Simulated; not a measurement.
Band structure of a (001) slab of La (cut from a parent of space group no. 194; 4 atoms in the cell).

```
CELL_PARAMETERS angstrom
      3.83541     0.00000     0.00000
     -1.91771     3.32156     0.00000
      0.00000     0.00000    23.03100
ATOMIC_POSITIONS crystal
  La 0.00000 0.00000 0.69606
  La 0.00000 0.00000 0.43465
  La 0.33333 0.66667 0.30394
  La 0.66667 0.33333 0.56535
```

Method: PBE, PAW files (plane waves).

Settings: kpoints.mp_grid.grid = 10 10 1; hamiltonian.xc = pbe; hamiltonian.pseudopotentials = {kind: paw} (the program's default PAW files); scf.occupations.method = gaussian; scf.occupations.width = 0.02 Ry; kpoints.band_path.path = [[0.0, 0.0, 0.0], [0.5, 0.0, 0.0], [0.33333333, 0.33333333, 0.0], [0.0, 0.0, 0.0]]; kpoints.band_path.npoints = 8.

The starting cell comes from a database of computed structures (which also holds hypothetical and non-ambient phases and stackings), without a prior relaxation at this level. The slab is cut from that crystal, and its faces are unrelaxed. Its lattice was rescaled in the plane by a random factor within 2.5 % of one. The two faces of this cut differ, and no dipole correction was used.

Levels in eV from the Fermi level, bands 19 to 26:
| point | 19 | 20 | 21 | 22 | 23 | 24 | 25 | 26 |
|---|---|---|---|---|---|---|---|---|
| Γ | -1.87 | -1.68 | 0.18 | 0.31 | 0.83 | 0.91 | 1.08 | 1.13 |
| M | -1.33 | -1.14 | -0.79 | -0.58 | 0.21 | 0.53 | 1.09 | 1.17 |
| K | -0.42 | -0.20 | -0.13 | 0.15 | 0.28 | 0.60 | 0.61 | 0.65 |

Bands cross the Fermi level along this path, so the cell is metallic at this level.

Keys are those of the program.
